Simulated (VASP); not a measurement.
## Na2S: transverse stress against strain

Na2S (antifluorite, Fm-3m, 22.875 Å³/atom and stress up to 0.05 GPa in the relaxed cell, cube axes along x, y and z) under a strain ε along a cube axis (axis z), the other axes held. PBEsol in VASP (plane waves, PAW), 480 eV, 8×8×8 Γ-centred mesh, Gaussian smearing 0.05 eV; ions are relaxed, or left where forces stay under 0.02 eV/Å, within the symmetry of each cell. Stress is positive for a compressed cell.

Here s stands for strain and y for stress xx.

```
strain (%)  stress xx (GPa)
----------  ---------------
-3.00                     ?
-1.50                  0.31
-1.00                  0.22
-0.50                  0.13
0.00                   0.05
0.50                  -0.04
1.00                  -0.11
1.50                  -0.19
```

Using a straight line, estimate the missing y at s = -3.00 from the other rows, showing the fit.

Means: s 0, y 0.053. About the means, the sum of products is -1.1650 and the sum of squares of s is 7.0000; the slope is their ratio. Least squares gives y = 0.053 - 0.1664·s. Residuals (row less fit): 0.007, 0.001, -0.006, -0.003, -0.010, 0.003, 0.007; standard error 0.007 (degrees of freedom: 5). The slope gives the elastic constant C12 = 16.6 ± 0.3 GPa (± standard error of the fit, which holds the terms cut off). At the withheld row, y = 0.053 - 0.1664 × (-3.0) = 0.552 GPa. The calculation gives 0.62 GPa, 0.068 GPa above the prediction (8.4 % of the range of y in the table). The row lies outside the fitted rows, so this is an extrapolation. From the scatter of the fitted rows alone, a prediction at this place has a standard error of 0.011 GPa, so the miss is 6.2 times that.

A polynomial of degree 2 through the 12 other runs of the series gives 0.61 there, so most of the miss is curvature that the fit leaves out. Rows are the converged runs of the series near zero and its far end, less any whose ions stayed unrelaxed beside relaxed ones; series whose fitted rows scatter by over a few per cent of the range, as at a crossing or softening among them, aren't shown in this form. Most that stay on the fit to the last digits aren't either.
